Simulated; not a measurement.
Partial pair distribution functions of a relaxed model of amorphous IGZO (In12Ga6Zn6O33), broadened by 0.06 Å; density 5.43 g/cm³. The numbers are results of PBE, scalar-relativistic without spin-orbit coupling (plane waves to 420 eV, PAW), not measurements.

Preparation: random packing, a CHGNet melt and quench, and a DFT relaxation. O atoms were pushed apart under 1.9 Å during the dynamics, to hinder bonds among them. The hot cell started wider than the set density and was brought back towards it in steps. It is the lowest in DFT energy of 2 quenches. It is a model cell: composition and starting density were chosen by hand, and all elements were melted together. No dispersion term was used. A short ab initio anneal came between quench and relaxation. Its density started from a set value of 5.43 and ended at 5.43 g/cm³. The simulated quench (nominally 340 K/ps over its main leg) is rapid and tends to freeze in more defects than a deposited or slowly cooled glass has. One small periodic cell is one sample of the glass; other quenches scatter about these values. The volume was held where the preparation left it, at a PBE pressure of -1.7 GPa (tension). Stress components on the final sampling reach 5.2 GPa.

| r (Å) | g In-O | g Ga-O | g In-In | g O-O |
|---|---|---|---|---|
| 1.60 | 0.00 | 0.00 | 0.00 | 0.00 |
| 1.70 | 0.00 | 0.25 | 0.00 | 0.00 |
| 1.80 | 0.00 | 6.09 | 0.00 | 0.00 |
| 1.90 | 0.07 | 12.69 | 0.00 | 0.00 |
| 2.00 | 2.16 | 3.30 | 0.00 | 0.00 |
| 2.10 | 7.59 | 0.17 | 0.00 | 0.00 |
| 2.20 | 6.41 | 0.23 | 0.00 | 0.00 |
| 2.30 | 3.07 | 0.37 | 0.00 | 0.00 |
| 2.40 | 1.38 | 0.04 | 0.00 | 0.00 |
| 2.50 | 0.54 | 0.00 | 0.00 | 0.02 |
| 2.60 | 0.14 | 0.00 | 0.00 | 0.33 |
| 2.70 | 0.02 | 0.00 | 0.00 | 1.09 |
| 2.80 | 0.18 | 0.01 | 0.00 | 1.66 |
| 2.90 | 0.21 | 0.14 | 0.00 | 2.27 |
| 3.00 | 0.16 | 0.21 | 0.07 | 2.45 |
| 3.10 | 0.26 | 0.22 | 0.64 | 2.05 |
| 3.20 | 0.23 | 0.95 | 1.04 | 2.18 |
| 3.30 | 0.06 | 0.69 | 1.72 | 2.46 |
| 3.40 | 0.23 | 0.44 | 2.47 | 1.89 |
| 3.50 | 0.58 | 0.54 | 3.21 | 1.42 |
| 3.60 | 0.38 | 0.89 | 2.44 | 1.31 |
| 3.70 | 0.61 | 1.21 | 1.99 | 0.69 |
| 3.80 | 0.87 | 1.14 | 2.68 | 0.62 |
| 3.90 | 1.17 | 1.11 | 1.40 | 0.74 |
| 4.00 | 1.07 | 1.38 | 0.92 | 0.83 |
| 4.10 | 1.13 | 1.53 | 0.61 | 0.54 |
| 4.20 | 1.38 | 1.18 | 0.84 | 0.52 |
| 4.30 | 1.28 | 1.49 | 1.08 | 0.45 |
| 4.40 | 1.32 | 1.25 | 0.22 | 0.50 |
| 4.50 | 1.18 | 0.87 | 0.62 | 0.59 |
| 4.60 | 1.26 | 1.05 | 0.72 | 0.65 |
| 4.70 | 1.44 | 1.49 | 0.30 | 0.76 |

Within 2.66 Å each In has 5.08 O neighbours on average.
